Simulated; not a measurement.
S on the (0001) surface of 4H silicon carbide (H on every top atom; a constructed slab, bottom: 1 H on 1 bottom sites), one in a cell of 33 Å², energies for each. Energies are against ⅛ S8(g), without zero-point or thermal terms; each row is named by its start.

Host crystal: 4H silicon carbide, with a band gap (PBE, scalar-relativistic without spin-orbit coupling).

Method: PBE (plane waves to 420 eV, PAW).

Set-up: 41 atoms, 10.8 Å thick at the start with caps and adatoms under the adsorbate (thin: gaps and levels are the slab's own); mesh 4x4x1; 0.01 eV smearing; dipole correction on; 20 atoms held, the rest relaxed; each run keeps the symmetry of its start, so a row can be a saddle point and not a minimum, and S inserted into a Si–H bond (Si–S–H) was not among the starts, so the lowest row needn't be the most stable state of S here; spin-polarised, no spin-orbit, no U, no dispersion correction.

A negative adsorption energy means that the adsorbate is more stable on the surface than in its reference. Heights count from the host atoms within 0.3 Å of the top one.

```json
[
 {"starting site": "top H", "E_ads (eV)": "2.40", "height (Å)": "1.29", "nearest host atom (Å)": "H 1.38", "bonded to": "H", "change of the vacuum step (eV)": "2.18", "lateral drift (Å)": "0.0", "moment (μB)": "0.0"},
 {"starting site": "hollow H-H-H over C at depth 2.1 Å (the adsorbate is not bonded to the surface)", "E_ads (eV)": "3.03", "height (Å)": "3.12", "nearest host atom (Å)": "H 3.60", "bonded to": "none within bonding distance", "change of the vacuum step (eV)": "0.08", "lateral drift (Å)": "0.0", "moment (μB)": "2.0"},
 {"starting site": "hollow H-H-H over C at depth 7.2 Å (the adsorbate is not bonded to the surface)", "E_ads (eV)": "3.21", "height (Å)": "0.81", "nearest host atom (Å)": "H 2.25", "bonded to": "none within bonding distance", "change of the vacuum step (eV)": "0.45", "lateral drift (Å)": "0.0", "moment (μB)": "2.0"},
 {"starting site": "bridge H-H (span 3.1 Å)", "E_ads (eV)": "2.55", "height (Å)": "0.35", "nearest host atom (Å)": "H 1.79", "bonded to": "2 Si", "change of the vacuum step (eV)": "0.38", "lateral drift (Å)": "0.2", "moment (μB)": "0.0"}
]
```
